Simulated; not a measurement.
The reference is ZnO in the wurtzite structure (space group P6_3mc, No. 186; a = 3.230 Å, c = 5.214 Å). Axes: x lies along a and z along c of the hexagonal cell.

The values are results of DFT with PBEsol, PAW potentials and a 420 eV plane-wave cutoff, no spin-orbit coupling, not measurements.

Modification: uniaxial strain ε_zz = +0.60 %, all other strain components held at zero; the atoms relax in the strained cell.

Task: Predict the stress tensor and what it implies for the stiffness.

Result: Stress of the strained cell less that of the base (GPa, compression positive):
```
  -0.64    0.00    0.00
   0.00   -0.64    0.00
   0.00    0.00   -1.29
```

Then −Δσ_ii/ε with ε = 0.0060 gives relaxed-ion elastic constants: C33 ≈ 214 GPa, C13 ≈ 107 GPa and C23 ≈ 107 GPa.

No phonon test of stability was made.
